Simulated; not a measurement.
Surface: beta-cristobalite SiO2(111) with single silanols, 2x2 cell, lowest Si atoms H-capped and held; cell 10.3 x 10.3 Å at 60°; in-plane lattice constant set by hand; about 7 Å thick over the host's atoms, 24 atoms held. Method: PBE-D3(BJ) (plane waves to 420 eV, PAW). k mesh 1 x 1 x 1. The slab states were run without spin polarisation. No spin-orbit coupling. No Hubbard U. Results hold for this slab, coverage and mesh. All energies are electronic energies at 0 K, without vibrations. Each state was relaxed from one prepared geometry.

End state of this step: SiH4 reduces the fragment of WF6: H goes to W and F to Si. Atoms near the product:

```
atom     x (Å)   y (Å)   z (Å)
------  ------  ------  ------
Si(0)    5.165   8.953   7.651
Si(4)    7.432  13.480   7.662
O(17)    6.628   9.661   7.501
O(18)    4.026   9.987   7.133
O(19)    7.492  12.122   6.752
O(28)    5.953  14.142   7.505
O(48)    4.869   8.604   9.214
H(49)    5.444   7.956   9.660
O(50)    2.378  13.288   9.264
O(52)    7.691  13.116   9.229
H(53)    8.537  13.382   9.629
O(54)    9.935   8.639   9.196
H(55)    9.245   9.156   9.634
W(a0)    1.771  13.748  10.926
F(a1)    1.525  15.601  10.451
F(a2)    5.106  11.727   9.553
F(a3)    1.309  14.256  12.662
F(a5)    3.400  13.275  11.650
F(a6)   -0.059  13.698  10.394
Si(b0)   5.888  11.240  10.885
H(b1)    1.223  12.167  11.298
H(b2)    7.071  10.425  10.484
H(b3)    6.311  12.433  11.663
H(b4)    4.941  10.410  11.677
```

What energy does it take to move SiH3F into the gas, one a cell, with the surface relaxed behind it, and what are its closest contacts before it leaves?

0.37 eV. Its closest contacts to the rest of the cell: H(b2)...H(55) 2.66 Å, H(b3)...O(52) 2.88 Å, F(a2)...O(52) 2.95 Å.

The cristobalite slab is an idealised model of a hydroxylated silica surface, not a relaxed bulk phase.
